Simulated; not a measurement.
composition Si15Sb, cell Si60Sb4, brought to this temperature after a much hotter stage, at a temperature well above the melting points of both elements, so not supercooled [in the run: it was liquid; mean temperature 2016 K (target 2090 K); density 2.74 g/cm³; one k-point, which a denser mesh shifts by 0.1 GPa in pressure and 0.09 eV/Å in forces]. The solute's share, one atom in sixteen, is far above doping levels in devices. Bonds are counted up to Sb-Sb 3.94 Å, Sb-Si 3.50 Å, Si-Si 3.38 Å.

Task: What distribution of Si-Si-Si angles does PBE run with an electronic-structure code give?

Result: mean 98°, standard deviation 33°.
(angle (°), p (1/°)): (1.5, 0.0000); (4.5, 0.0000); (7.5, 0.0000); (10.5, 0.0000); (13.5, 0.0000); (16.5, 0.0000); (19.5, 0.0000); (22.5, 0.0000); (25.5, 0.0000); (28.5, 0.0000); (31.5, 0.0000); (34.5, 0.0000); (37.5, 0.0001); (40.5, 0.0014); (43.5, 0.0045); (46.5, 0.0080); (49.5, 0.0101); (52.5, 0.0107); (55.5, 0.0104); (58.5, 0.0098); (61.5, 0.0094); (64.5, 0.0088); (67.5, 0.0087); (70.5, 0.0085); (73.5, 0.0089); (76.5, 0.0091); (79.5, 0.0093); (82.5, 0.0096); (85.5, 0.0101); (88.5, 0.0101); (91.5, 0.0102); (94.5, 0.0101); (97.5, 0.0100); (100.5, 0.0098); (103.5, 0.0099); (106.5, 0.0095); (109.5, 0.0092); (112.5, 0.0093); (115.5, 0.0087); (118.5, 0.0082); (121.5, 0.0081); (124.5, 0.0080); (127.5, 0.0076); (130.5, 0.0072); (133.5, 0.0069); (136.5, 0.0066); (139.5, 0.0061); (142.5, 0.0056); (145.5, 0.0053); (148.5, 0.0048); (151.5, 0.0045); (154.5, 0.0041); (157.5, 0.0037); (160.5, 0.0032); (163.5, 0.0027); (166.5, 0.0022); (169.5, 0.0018); (172.5, 0.0014); (175.5, 0.0007); (178.5, 0.0003)
